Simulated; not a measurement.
Take TiC in the rock salt structure (space group Fm-3m, No. 225; a = 4.333 Å; relaxed with 0.1 eV smearing) as the base. Axes: x, y, z lie along the cube axes.

Computed with PBE, PAW, 420 eV (no SOC), earlier PAW set.

For the base:

The pressure is 0.0 GPa.

The change: uniaxial strain ε_yy = −0.51 %, all other strain components held at zero, atoms relaxed at fixed cell.

Task: What does the calculation give for the pressure and energy relative to the base after the change?

Result: The pressure (mean of the normal stresses, compression positive) goes from zero to 1.3 GPa; the energy grows by 0.4 meV/atom.

Whether these cells are dynamically stable was not tested. All final runs are without spin polarisation.
